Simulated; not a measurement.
Take SnO in the litharge type structure (space group P4/nmm, No. 129; a = 3.836 Å, c = 4.757 Å; layered, stacked along the Cartesian z axis) as the base. Axes: x, y, z lie along a, b, c of the conventional cell.

The values are results of PBE-D3(BJ) (plane waves to 420 eV, PAW, scalar-relativistic without spin-orbit coupling), earlier PAW set, not measurements.

Strains are applied to the cell and any free atomic positions relax; under biaxial strain the out-of-plane vector relaxes too.

One change was made to it. Results:

```json
[
 {"quantity": "band gap", "base": "zero", "after": "0.36 eV"},
 {"quantity": "pressure (mean of the normal stresses, compression positive)", "base": "0.0 GPa", "after": "-2.4 GPa"},
 {"quantity": "shortest interatomic distance", "base": "2.241 Å", "after": "2.247 Å"}
]
```

Question: Name the change that was made.
(A) uniaxial strain ε_yy = +4.26 %
(B) biaxial strain −0.73 %, plane normal [001], relaxed out of plane
(C) biaxial strain +1.21 %, plane normal [001], relaxed out of plane
(D) biaxial strain +1.80 %, plane normal [001], relaxed out of plane
(E) isotropic strain +1.97 %

Answer: A, uniaxial strain ε_yy = +4.26 %. For comparison, the band gap in the other runs: biaxial strain −0.73 %, plane normal [001], relaxed out of plane gives zero; biaxial strain +1.21 %, plane normal [001], relaxed out of plane gives 0.18 eV; isotropic strain +1.97 % gives 0.44 eV; biaxial strain +1.80 %, plane normal [001], relaxed out of plane gives 0.27 eV.

Whether these cells are dynamically stable was not tested. The final runs are not spin-polarised. A zero or small gap of SnO can be the functional's error rather than a property of the material.

The program is an electronic-structure code.
